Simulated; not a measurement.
For Zr2Si (I4/mcm, No. 140, 6 atoms in the cell; start mp-1278), LDA (PAW) gives:

| Quantity | Value |
|---|---|
| lattice parameter a | 6.496 Å |
| lattice parameter c | 5.242 Å |

Q: What does PBE (PAW) give for the same quantities?

A: 
- lattice constant a: 6.624 Å (grows by 2.0 %)
- lattice parameter c: 5.314 Å (increases by 1.4 %)

Changes are worked out from the printed values.

Unless a cell is named, each level is at its own relaxed cell (LDA 18.43, PBE 19.43 Å³/atom).

Caveats: the relaxation could not lower the start's symmetry, so the cell can be a saddle point above a distorted one (LDA, PBE). The program's density-functional and Hartree–Fock values are scalar-relativistic unless marked +SOC, with PAW data made under PBE.

A start named mp-… is a Materials Project structure, which need not be a measured phase.
